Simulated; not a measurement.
By hand: energy of one form of SrTiO3 over another

This concerns the energy of one form of SrTiO3 over another. The value is E(A) − E(B), in meV per atom.

A: SrTiO3 (I4/mcm), 10 atoms in the cell; this is a cell whose start was taken from, or built on, an entry of a structure database, and that this text hasn't matched to a measured one; spin state with PBE: run without spin.
```xyz
10
Lattice="5.5556 0.0000 0.0000 0.0000 5.5556 0.0000 -2.7778 -2.7778 3.9465" Properties=species:S:1:pos:R:3 pbc="T T T"
Sr     0.0000     2.7778     1.9732
Sr     2.7778     0.0000     1.9732
O      0.0000     0.0000     1.9732
O      2.7778     2.7778     1.9732
Ti     0.0000     0.0000     0.0000
Ti     0.0000     0.0000     3.9465
O     -1.5095     1.2683     3.9465
O      1.5095     1.2683     0.0000
O      1.5095    -1.2683     3.9465
O      4.0461     4.2873     0.0000
```

B: SrTiO3 (cubic perovskite, Pm-3m), 5 atoms in the cell; spin state with PBE: run without spin. Conventional cell: a = b = c = 3.9365 Å, α = β = γ = 90.00°.

The program with PAW potentials; structures come from PBE relaxations, nuclei static, no net charge. The program runs with its PAW set soft_1. Other levels take these structures. The lattices are those relaxed with PBE, so at other levels the solids can be strained. A dispersion term (D3(BJ), or D4 for r2SCAN) was computed beside these levels and is taken off wherever the name lacks it.

Total energies of the cells in eV, at zero smearing width. They compare only within one column; the weights balance every element.

```
cell                          atoms  weight        r2SCAN
----------------------------  -----  ------  ------------
A: SrTiO3 (I4/mcm)               10      +1  -15549.44460
B: SrTiO3 (cubic perovskite)      5      −2   -7774.72134
```

r2SCAN: (-15549.44460) − 2 × (-7774.72134) = -0.002 eV; dividing by 10 atoms gives 0 meV/atom.
